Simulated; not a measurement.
# SiS2 (Ibam, No. 72)

Calculation: PBEsol (PAW).

Numerical settings: plane-wave cutoff 520 eV, 8×8×8 k mesh, Fermi–Dirac smearing 0.01 eV, scalar-relativistic PAW data made under PBE.

Cell (relaxed at this level):

```yaml
crystal:
  lattice:
    - [-2.77274, 3.02098, 4.68483]
    - [2.77274, -3.02098, 4.68483]
    - [2.77274, 3.02098, -4.68483]
  atoms:
    - { symbol: Si, position: [0.00000, 0.75000, 0.75000] }
    - { symbol: Si, position: [0.00000, 0.25000, 0.25000] }
    - { symbol: S, position: [0.68528, 0.87915, 0.80613] }
    - { symbol: S, position: [0.07302, 0.37915, 0.69387] }
    - { symbol: S, position: [0.92698, 0.62085, 0.30613] }
    - { symbol: S, position: [0.31472, 0.12085, 0.19387] }
```

For SiS2 (Ibam, No. 72), the bulk modulus B0 is 3.33 GPa, the band gap comes out as 2.80 eV (indirect) and the smallest direct gap on the k points sampled is 2.93 eV. The Γ–Γ gap is 3.98 eV.

Note: the volume lies 6 % above that of the published cell; the bulk modulus comes from volumes at which shape and atoms were relaxed.

It cost about 19 core-minutes (a rough figure) of CPU time.
